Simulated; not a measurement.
Consider the following.

```
CELL_PARAMETERS angstrom
      3.18363     0.00000     0.00000
     -1.59181     2.75710     0.00000
      0.00000     0.00000    19.01227
ATOMIC_POSITIONS crystal
  Mo 0.66667 0.33333 0.50000
  S  0.33333 0.66667 0.41835
  S  0.33333 0.66667 0.58165
```

Computed with r2SCAN, rigid bands (plane waves, PAW, scalar-relativistic). Condition of this run: functional r2SCAN. Cell: cell and atoms relaxed with r2SCAN.

### Question
What conductivity effective mass do dilute electrons have at 300 K?

### Answer
0.46 mₑ.

### Question
And the band gap?

### Answer
1.68 eV at this level; semilocal functionals usually fall short of the measured gap.

Rigid bands, one relaxation time for all states, no polarons. Spin-orbit coupling is left out; in this monolayer it splits the valence band at K but not at Γ, which can change the hole mass and the gap.
